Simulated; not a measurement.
## A computed series for K3Sb: response to strain

Consider K$_{3}$Sb (space group P6_3/mmc, No. 194).

```xyz
8
Lattice="6.0148 0.0000 0.0000 -3.0074 5.2090 0.0000 0.0000 0.0000 10.6768" Properties=species:S:1:pos:R:3 pbc="T T T"
Sb     0.0000     3.4726     2.6692
Sb     3.0074     1.7363     8.0076
K      0.0000     0.0000     2.6692
K      0.0000     0.0000     8.0076
K      0.0000     3.4726     6.2107
K      3.0074     1.7363     0.8722
K      0.0000     3.4726     9.8046
K      3.0074     1.7363     4.4662
```

Cartesian axes are those of the cell as printed.

Strains are applied to the cell and any free atomic positions relax.

Method: PBEsol, without spin-orbit coupling.

Notes on the quantities. energy relative to the base: free energy F.

```tsv
uniaxial strain ε_zz (%)	energy relative to the base (meV/atom)
0	0.0
0.75	0.2
1.5	0.8
2.25	?
3	3.1
```

Question: Fit ΔE = Aε² + Bε³ (ε in %) to the rows shown and predict the withheld row.

Answer: Least squares on the printed values gives A = 0.366 and B = -0.0071 meV/atom (largest residual 0.0 meV/atom); this predicts 1.8 meV/atom, and the run gives 1.8 meV/atom, in agreement.

Whether these cells are dynamically stable was not tested.
